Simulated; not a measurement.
Base system: Cu3Au in the Cu3Au type structure (space group Pm-3m, No. 221; a = 3.735 Å; relaxed with 0.1 eV smearing). Axes: x, y, z lie along the cube axes.

Structures relaxed with r2SCAN/PAW, without spin-orbit coupling.

Base:

Simulated powder pattern, Mo Kα, λ = 0.71073 Å (kinematic, ideal powder, no thermal factors, no anomalous dispersion; the 14 strongest lines at most, above 2 %, up to 2θ = 40°):

```
2θ (°)  I/Imax (%)    hkl
------  ----------  -----
10.92           29  (100)
15.47           26  (110)
18.97          100  (111)
21.94           50  (200)
24.57           16  (210)
26.96           12  (211)
31.23           34  (220)
33.17          8.6  (221)
35.02          5.9  (310)
36.79           39  (311)
38.49           11  (222)
```

The change: tensile biaxial strain of 2.60 % in the plane normal to [111], as in epitaxy on a mismatched substrate; the out-of-plane cell vector and the atoms relax.

Q: How do the reflections move or split?

A: 
Simulated powder pattern, Mo Kα, λ = 0.71073 Å (kinematic, ideal powder, no thermal factors, no anomalous dispersion; the 14 strongest lines at most, above 2 %, up to 2θ = 40°):

```json
[
 {"2θ (°)": "10.82", "d (Å)": "3.769", "I/Imax (%)": "37", "hkl": "(100)"},
 {"2θ (°)": "15.07", "d (Å)": "2.709", "I/Imax (%)": "17", "hkl": "(1 0 -1)"},
 {"2θ (°)": "15.58", "d (Å)": "2.622", "I/Imax (%)": "16", "hkl": "(110)"},
 {"2θ (°)": "18.59", "d (Å)": "2.200", "I/Imax (%)": "100", "hkl": "(1 1 -1)"},
 {"2θ (°)": "19.41", "d (Å)": "2.108", "I/Imax (%)": "30", "hkl": "(111)"},
 {"2θ (°)": "21.74", "d (Å)": "1.884", "I/Imax (%)": "65", "hkl": "(200)"},
 {"2θ (°)": "24.02", "d (Å)": "1.708", "I/Imax (%)": "11", "hkl": "(2 0 -1)"},
 {"2θ (°)": "24.66", "d (Å)": "1.664", "I/Imax (%)": "9.9", "hkl": "(210)"},
 {"2θ (°)": "30.42", "d (Å)": "1.355", "I/Imax (%)": "23", "hkl": "(2 0 -2)"},
 {"2θ (°)": "31.45", "d (Å)": "1.311", "I/Imax (%)": "21", "hkl": "(220)"},
 {"2θ (°)": "35.89", "d (Å)": "1.154", "I/Imax (%)": "13", "hkl": "(1 1 -3)"},
 {"2θ (°)": "36.34", "d (Å)": "1.140", "I/Imax (%)": "26", "hkl": "(3 1 -1)"},
 {"2θ (°)": "37.23", "d (Å)": "1.113", "I/Imax (%)": "12", "hkl": "(311)"},
 {"2θ (°)": "37.70", "d (Å)": "1.100", "I/Imax (%)": "11", "hkl": "(2 2 -2)"}
]
```

The indices refer to the base's conventional cell; one index is shown for lines that coincide. The space group is now R-3m (No. 166).

Whether these cells are dynamically stable was not tested. All final runs are without spin polarisation.
